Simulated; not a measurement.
**Effect of uniaxial stress, 1 GPa compression along x on Mo**

The parent structure is Mo in the bcc (W type) structure (space group Im-3m, No. 229; a = 3.1612 Å; relaxed with 0.1 eV smearing). Axes: x, y, z lie along the cube axes.

Modification: uniaxial stress, 1 GPa compression along x; all other stress components relax to zero.

Method: PBE (plane waves to 420 eV, PAW, spin-orbit coupling left out), earlier PAW set. k-mesh 29×29×29 (Γ-centred); smearing 0.1 eV (Fermi–Dirac).

```json
[
 {"quantity": "volume per atom", "base": "15.79 Å³", "changed": "15.77 Å³", "shift": "-0.02 Å³"},
 {"quantity": "space group", "base": "Im-3m (No. 229)", "changed": "I4/mmm (No. 139)", "shift": "–"},
 {"quantity": "shortest interatomic distance", "base": "2.738 Å", "changed": "2.737 Å", "shift": "-0.001 Å"},
 {"quantity": "energy relative to the base (free energy F)", "base": "0 meV/atom", "changed": "+0.1 meV/atom", "shift": "+0.1 meV/atom"},
 {"quantity": "band gap", "base": "zero", "changed": "zero", "shift": "–"},
 {"quantity": "strain response (xx, yy, zz)", "base": "–", "changed": "(−0.26, +0.07, +0.07) %", "shift": "–"}
]
```

Final structure:

```xyz
1
Lattice="-1.5764 1.5817 1.5817 1.5764 -1.5817 1.5817 1.5764 1.5817 -1.5817" Properties=species:S:1:pos:R:3 pbc="T T T"
Mo     0.0000     0.0000     0.0000
```

Beyond what the load breaks, stability against distortions was not tested. The final runs are not spin-polarised.

The program is a code for electronic structure.
